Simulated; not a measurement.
Band offset of CdS/CdSe (110) on CdSe by the potential line-up, from a (110) superlattice of 15 layers of CdS and 5 of CdSe (both in the zinc blende type), in-plane lattice that of CdSe; the cell holds Cd20S15Se5 (CdS and CdSe held in this type, which need not be the stable form). Offsets are the edge of CdSe less that of CdS.

Methods: PBE (plane waves to 420 eV, PAW); HSE06 (plane waves to 420 eV, PAW). Geometries and values that name no level are of the first. Spin–orbit coupling is left out; PBE gaps are too small against experiment. Its k-point mesh 6×4×1, Fermi–Dirac width 0.01 eV. HSE06 ran on meshes of its own (5×3×5); its edges and gaps are taken over the mesh and over extra points off it, mostly where PBE has its edges.

```json
[
 {"quantity (eV)": "valence edge over the bulk's mean potential (HSE06)", "CdS": "0.080", "CdSe": "-0.226"},
 {"quantity (eV)": "conduction edge over the same (HSE06)", "CdS": "1.730", "CdSe": "1.184"}
]
```

In the superlattice the mean electrostatic potential energy in CdSe lies +0.551 eV against that in CdS (PBE).

Q: Work out the offsets.

A: Valence: -0.226 − (0.080) + (+0.551) = +0.24 eV. Conduction: 1.184 − (1.730) + (+0.551) = 0.00 eV.
